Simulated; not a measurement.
For PdCl2 (P2₁/c, No. 14; start mp-1018891), LDA (plane waves, PAW) gives:

```
Item                                    Result
-------------------------------  -------------
equilibrium volume per atom      21.04 Å³/atom
band gap at the PBE-D3(BJ) cell        0.42 eV
```

Q: What does PBEsol (plane waves, PAW) give for the same quantities?

A: 
- equilibrium volume per atom: 23.76 Å³/atom (goes up by 13 %)
- band gap at the PBE-D3(BJ) cell: 0.48 eV (grows by 0.06 eV)

Changes are worked out from the printed values.

Unless a cell is named, each level is at its own relaxed cell (LDA 21.04, PBEsol 23.76 Å³/atom).

Spin–orbit coupling is included only where a level's name says +SOC; with heavier elements it mostly lowers gaps and can invert bands. Density-functional gaps are differences of (generalised) Kohn–Sham levels.

Caveats: the relaxation could not lower the start's symmetry, so the cell can be a saddle point above a distorted one (LDA, PBEsol). The program's density-functional and Hartree–Fock values are scalar-relativistic unless marked +SOC, with PAW data made under PBE.

A start named mp-… is a Materials Project structure, which can be a computed phase never made.
